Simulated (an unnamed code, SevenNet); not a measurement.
## Rock-salt LaSe: properties by level of theory

| level (code) | lattice parameter a (Å) | bulk modulus B0 (GPa) |
|---|---|---|
| SevenNet-l3i5 (SevenNet) | 6.104 | 74.8 |
| HSE06 (unnamed code) | 6.078 | 74.8 |
| PBE0 (unnamed code) | 6.077 | 75.4 |

The unnamed code's density-functional and Hartree–Fock values are scalar-relativistic unless marked +SOC, with PAW data made under PBE.

Static lattice: no zero-point or thermal effects.

The unnamed code is a quantum-chemistry and plane-wave program.
